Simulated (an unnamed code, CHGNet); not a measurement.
LaBr3 (P6₃/m, No. 176): c axis length by level of theory

No measured value is used here.

```tsv
level (code)	value (Å)
CHGNet 0.3.0 (CHGNet)	4.564
LDA (unnamed code)	4.417
PBE (unnamed code)	4.501
PBE-D3(BJ) (unnamed code)	4.492
PBE-D4 (unnamed code)	4.497
r²SCAN-D4 (unnamed code)	4.521
HSE06 (unnamed code)	4.505
```

Cutoffs and k meshes differ between the levels. The unnamed code's density-functional and Hartree–Fock values are scalar-relativistic unless marked +SOC, with PAW data made under PBE.

Machine-learned potentials (CHGNet 0.3.0) are trained on DFT data, which may include these solids.

The unnamed code is a quantum-chemistry and plane-wave program.
